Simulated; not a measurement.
Consider KCl in the rock salt structure (space group Fm-3m, No. 225).

```
CELL_PARAMETERS angstrom
      0.00000     3.19072     3.19072
      3.19072     0.00000     3.19072
      3.19072     3.19072     0.00000
ATOMIC_POSITIONS crystal
  K  0.00000 0.00000 0.00000
  Cl 0.50000 0.50000 0.50000
```

Cartesian axes are those of the cell as printed.

Method: plane-wave PAW DFT at the PBE level (unnamed code 420 eV), no SOC.

One thing is altered: uniaxial strain ε_zz = −3.00 %, all other strain components held at zero, atoms relaxed at fixed cell.

Question: Predict the stress tensor and what it implies for the stiffness.

Answer: Stress of the strained cell less that of the base (GPa, compression positive):
```
   0.20    0.00    0.00
   0.00    0.20    0.00
   0.00    0.00    1.35
```

Then −Δσ_ii/ε with ε = -0.0300 gives secant stiffness values (nonlinear terms included at this strain): C33 ≈ 45 GPa.

Whether these cells are dynamically stable was not tested.
